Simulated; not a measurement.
Defect calculation: Sn_Se in orthorhombic SnSe

Method: PBE-D3(BJ), PAW (plane waves to 420 eV). Cell and caveats: 72-site cell; 2×2×2 shifted k-points; start: the Se site; host gap 0.42 eV; charged states image-corrected; no spin–orbit coupling; finite-size errors of tenths of an eV; flagged in the runs: a host whose relaxation on this sampling wasn't shown to rest.

Neighbours after relaxation, in Å: of the Sn atom: Se 2.93, Se 2.93, Sn 3.04, Sn 3.15, Sn 3.15, Sn 3.17.

Formation energies E_f are given with the Fermi level at the valence-band maximum. Chemical conditions: Se-rich (Δμ(Se) = 0.00 eV, Δμ(Sn) = -0.92 eV; only phases computed here count, gases as isolated molecules at 0 K); Sn-rich (Δμ(Se) = -0.92 eV, Δμ(Sn) = 0.00 eV; only phases computed here count, gases as isolated molecules at 0 K). Reference phases: Se: trigonal Se, Sn: beta tin.

In at least one state atoms left their starting sites on relaxation (a large move, or an atom on the emptied site), so the name describes the start.

```json
[
 {"charge": "+3", "moment (μB)": "1.0", "point group": "Cs", "largest move off a lattice site (Å)": "1.38", "image correction with alignment (eV)": "0.36", "E_f, Se-rich (eV)": "3.16", "E_f, Sn-rich (eV)": "1.31"}
]
```

Point groups are those of the whole cell at tolerances of 0.03 and 0.1 Å ("near" where only the looser one holds); none is given for unsettled states.

No usable result was obtained for charge +2, +1, 0.

Flagged in the runs: a host whose relaxation on this sampling wasn't shown to rest.

All states together cost roughly 9 core-hours.
